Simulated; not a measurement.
A bare Nb wire along [110], 9 atoms a period, stretched and compressed along its axis from its relaxed period of 4.500 Å, atoms relaxed at each length.

Method: PBE (plane waves to 420 eV, PAW). Mesh 1×1×14. No spin polarisation, so a magnetic state wasn't tested. Isolated but for its images some 11 Å away. An idealised model, cut from the bulk lattice. Symmetry and one short period hold its shape; lower forms weren't sought. Values not marked SOC lack spin–orbit coupling. Buckling under compression is shut out by symmetry and the short period. Energies are free energies at a Fermi–Dirac width of 0.05 eV, from the unstrained cell.

```
strain (%)  energy (meV a period)  axial force (nN)
----------  ---------------------  ----------------
-3.0                          +41             -1.01
-1.5                            …                 …
0.0                             0             +0.01
+1.5                          +13             +0.59
+3.0                            …                 …
+6.0                         +211             +2.61
```

Complete the blanks.


- +3.0, energy (meV a period): +50
- +3.0, axial force (nN): +1.24
- -1.5, energy (meV a period): +10
- -1.5, axial force (nN): -0.50
